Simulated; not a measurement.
## AgCl under a change: biaxial strain −2.50 %, plane normal [111], relaxed out of plane

The parent structure is AgCl in the rock salt structure (space group Fm-3m, No. 225; a = 5.447 Å). Axes: x, y, z lie along the cube axes.

The change: biaxial strain −2.50 %, plane normal [111], relaxed out of plane (Cartesian); in-plane vectors clamped, the third vector and the atoms free.

Calculations: PBEsol (plane waves to 420 eV, PAW, no SOC). Settings: 10×10×10 k-points, 0.05 eV Fermi–Dirac smearing.

```csv
quantity,base,changed,shift
volume per atom,20.21 Å³,20.01 Å³,-0.192 Å³
space group,Fm-3m (No. 225),R-3m (No. 166),–
energy relative to the base (free energy F),0 meV/atom,+2.0 meV/atom,+2.0 meV/atom
"pressure (mean of the normal stresses, compression positive)",0.0 kbar,4.2 kbar,+4.2 kbar
band gap,0.72 eV,0.65 eV,-0.075 eV
gap character,–,"indirect, L → Γ",–
smallest direct gap,3.03 eV,3.06 eV,+0.03 eV
electron mass,0.25 mₑ (at Γ),0.25 mₑ (at Γ),–
"valley order (the lowest conduction-band minima on the path, energy above the VBM, named in the base's zone)",Γ 0.72 eV; X along ⟨100⟩ 2.13 eV,Γ 0.65 eV; X along [010] 2.07 eV,–
out-of-plane strain,–,+4.19 %,–
ratio −ε⊥/ε∥,–,1.68,–
mean in-plane stress (compression positive),–,+0.6 GPa,–
```

Final structure (turned so that z lies along the plane normal):

```
AgCl
1.0
    3.75565     0.00000     0.00000
    1.87783     3.25249     0.00000
    1.87783    -1.08416     3.27699
Ag Cl
1 1
Cartesian
  0.00000   0.00000   0.00000
  1.87783   1.08416   1.63849
```

Masses are band curvatures over ±0.01 Å⁻¹ around the edge. No phonon test of stability was made. Labels are those of the standard path for the cell's own space group.

The program is a quantum-chemistry and plane-wave code.
